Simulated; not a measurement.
Response to strain in GaN

The reference is GaN in the zinc blende structure (space group F-43m, No. 216; a = 4.498 Å).

Strains are applied to the cell and any free atomic positions relax.

Level of theory: r2SCAN, without spin-orbit coupling.

Candidates:
(a) isotropic strain +1.00 %
(b) isotropic strain +0.50 %
(c) isotropic strain +1.50 %
(d) isotropic strain +2.00 %
(e) isotropic strain +3.00 %

Notes on the quantities. energy relative to the base: free energy F.

Task: Order them by energy relative to the base, highest first.

Result: (e) isotropic strain +3.00 % (+51 meV/atom), (d) isotropic strain +2.00 % (+24 meV/atom), (c) isotropic strain +1.50 % (+13 meV/atom), (a) isotropic strain +1.00 % (+6.1 meV/atom), (b) isotropic strain +0.50 % (+1.5 meV/atom)

Stability against distortions was not tested. This is not the structure that GaN has at room temperature and ambient pressure.
